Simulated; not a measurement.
Starting structure for the (111)B surface of zinc-blende GaSb, from a spin-polarised start, Sb-terminated, 2x2 Sb vacancy (bottom of the slab: 3 H on 4 bottom sites).

```
CELL_PARAMETERS angstrom
      8.78596     0.00000     0.00000
     -4.39298     7.60887     0.00000
      0.00000     0.00000    29.50000
ATOMIC_POSITIONS crystal
  Ga 0.33333 0.16667 0.32937
  Ga 0.83333 0.16667 0.32937
  Ga 0.33333 0.66667 0.32937
  Ga 0.83333 0.66667 0.32937
  Sb 0.16667 0.33333 0.35977
  Sb 0.66667 0.33333 0.35977
  Sb 0.16667 0.83333 0.35977
  Sb 0.66667 0.83333 0.35977
  Ga 0.16667 0.33333 0.45096
  Ga 0.66667 0.33333 0.45096
  Ga 0.16667 0.83333 0.45096
  Ga 0.66667 0.83333 0.45096
  Sb 0.00000 0.00000 0.48135
  Sb 0.50000 0.00000 0.48135
  Sb 0.00000 0.50000 0.48135
  Sb 0.50000 0.50000 0.48135
  Ga 0.00000 0.00000 0.57254
  Ga 0.50000 0.00000 0.57254
  Ga 0.00000 0.50000 0.57254
  Ga 0.50000 0.50000 0.57254
  Sb 0.33333 0.16667 0.60294
  Sb 0.83333 0.16667 0.60294
  Sb 0.33333 0.66667 0.60294
  Sb 0.83333 0.66667 0.60294
  Ga 0.33333 0.16667 0.69413
  Ga 0.83333 0.16667 0.69413
  Ga 0.33333 0.66667 0.69413
  Ga 0.83333 0.66667 0.69413
  Sb 0.66667 0.33333 0.72453
  Sb 0.16667 0.83333 0.72453
  Sb 0.66667 0.83333 0.72453
  H  0.33333 0.16667 0.27547
  H  0.83333 0.16667 0.27547
  H  0.33333 0.66667 0.27547
```

These are PBE (plane waves to 420 eV, PAW) values and carry that method's errors.

Slab: 34 atoms, 13.2 Å thick at the start with caps and adatoms (thin: gaps and levels are the slab's own); k 3x3x1, smearing 0.025 eV, dipole-corrected; 8 atoms held, the rest relaxed; held to the start's symmetry, so lower structures may exist; spin-polarised from one start with parallel moments (other orders not tried), no spin-orbit, no U. Held atoms (counted from 1): 9, 10, 11, 12, 13, 14, 15, 16.

**Question.** Which atoms move most when this structure relaxes, how far, and what energy is gained?

**Answer.** the energy falls by 1.56 eV. The run ends with a moment of 0.0 μB a cell, a value that depends on the mesh. It is one candidate, not shown to be the stable structure of the face. Moves over a fifth of the largest (Å, atoms counted from 1):

```csv
atom,Δx,Δy,Δz
Ga25,0.54,-0.31,-0.09
Ga26,-0.54,-0.31,-0.09
Ga27,0.00,0.63,-0.09
Ga4,0.00,0.00,0.59
Sb29,0.00,0.08,0.25
Sb30,-0.07,-0.04,0.25
Sb31,0.07,-0.04,0.25
```

Path of the relaxation:

```json
[
 {"step": "1", "E − E_final (eV)": "1.563"},
 {"step": "2", "E − E_final (eV)": "0.986"},
 {"step": "3", "E − E_final (eV)": "0.371"},
 {"step": "4", "E − E_final (eV)": "0.056"},
 {"step": "5", "E − E_final (eV)": "0.005"},
 {"step": "6", "E − E_final (eV)": "0.001"},
 {"step": "7", "E − E_final (eV)": "0.000"}
]
```
